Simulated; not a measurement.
N on the 1x1 (100) surface of rock-salt TiN (cut with top plane N + Ti), one in a 2x2 cell, started at the site 'top N'

Host crystal: rock-salt TiN, a metal or without a clear band gap (PBE).

Computed with PBE (plane waves to 420 eV, PAW).

Set-up: 33 atoms, 6.5 Å thick at the start under the adsorbate (thin: gaps and levels are the slab's own); mesh 5x5x1; 0.1 eV smearing; dipole correction on; 16 atoms held, the rest relaxed; held to the start's symmetry, so lower structures may exist; spin-polarised, no spin-orbit, no U, no dispersion correction. The starting moment vanished. At the end it is bonded to N + 4 Ti. In PBE this state lies 0.07 eV over the lowest of the starts that converged ('bridge N-Ti (span 2.1 Å)', where the adsorbate paired with a surface N atom).

```json
{
  "energy of the end state, in which the adsorbate paired with a surface N atom, against ½ N2(g)": "1.45 eV",
  "work_function_of_the_top_face": "3.89 eV",
  "change_of_the_work_function": "1.07 eV",
  "change_of_the_step_from_the_bottom_to_the_top_vacuum_level_against_the_clean_slab": "1.03 eV",
  "energy_released_by_relaxation": "0.93 eV",
  "height of the binding atom over the mean of the host atoms within 0.3 Å of the top one": "1.145 Å",
  "magnetic_moment_of_the_cell": "0.00 μB",
  "largest_move_of_a_host_atom": "0.28 Å",
  "cost": "very roughly 16 core-minutes"
}
```

A negative adsorption energy means that the adsorbate is more stable on the surface than in its reference.
